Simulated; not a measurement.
Terminations of the (111) surface of fcc Ag, measured from the surface 'clean 1x1'. Atoms come from or go to: Ag: fcc Ag, F: ½ F2(g), Nb: bcc Nb, Pb: fcc Pb, Pt: fcc Pt, Rh: fcc Rh, Sc: hcp Sc, Sn: beta tin, Ta: bcc Ta, W: bcc W, Zr: hcp Zr. ΔE is the energy of forming the row's surface from that one (negative: more stable at these reservoirs); the vacuum level's shift is aligned on the shared bottom. No zero-point or thermal terms. These are constructed structures in small cells; real faces may alloy, dewet or reconstruct in larger ones, and not all known structures of the face are among them. Slabs of about 12 Å, Fermi-Dirac smearing of 0.1 eV. Bottom of the slabs: a bare face, its two planes held. Relaxed from the named starts with such symmetry as they have, on meshes of like density; energies extrapolated to zero smearing; spin only where a row says so; no spin-orbit coupling, no U. Brackets mark spin-polarised runs, whose order is one that fits the cell. A dash marks a value that is undefined for that row (no clear gap, or no work function of a gapped slab) or was not read reliably on its mesh.

Level of theory: PBE (plane waves to 420 eV, PAW).

```
surface                                                                              atoms added per 1x1  ΔE per 1x1 (eV)  shift of the vacuum level (eV)  work function (eV)
----------------------------------------------------------------------------------  --------------------  ---------------  ------------------------------  ------------------
a pseudomorphic layer of Pt in the other hollow                                                    +1 Pt             0.31                            1.32                5.73
a pseudomorphic layer of Rh in the host's stacking                                                 +1 Rh              [?]                            0.93                5.35
a layer of Rh in place of the second plane                                                  -1 Ag, +1 Rh             0.65                            0.09                4.50
a layer of Ta in place of the second plane                                                  -1 Ag, +1 Ta              [?]                           -0.41                4.01
(√3x√3)R30° surface alloy, Pb on one Ag site of the top plane                       -0.333 Ag, +0.333 Pb            -0.12                           -0.43                3.99
a layer of Nb in place of the second plane                                                  -1 Ag, +1 Nb             0.65                           -0.50                3.93
a layer of Sn in place of the second plane                                                  -1 Ag, +1 Sn             0.47                            0.22                4.65
a layer of Sc in place of the third plane                                                   -1 Ag, +1 Sc             0.01                           -0.05                4.38
a pseudomorphic layer of W in the other hollow                                                      +1 W             2.19                            1.12                5.56
a layer of Zr in place of the second plane                                                  -1 Ag, +1 Zr             0.07                           -0.67                3.75
a layer of Sc in place of the second plane                                                  -1 Ag, +1 Sc              [?]                           -0.50                3.93
(√3x√3)R30° layer of F, one a cell, on the site that continues the host's stacking              +0.333 F              [?]                            1.62                6.04
```

What belongs in the gaps?


- a pseudomorphic layer of Rh in the host's stacking, ΔE per 1x1 (eV): 1.11
- a layer of Ta in place of the second plane, ΔE per 1x1 (eV): 0.75
- a layer of Sc in place of the second plane, ΔE per 1x1 (eV): -0.02
- (√3x√3)R30° layer of F, one a cell, on the site that continues the host's stacking, ΔE per 1x1 (eV): -0.84
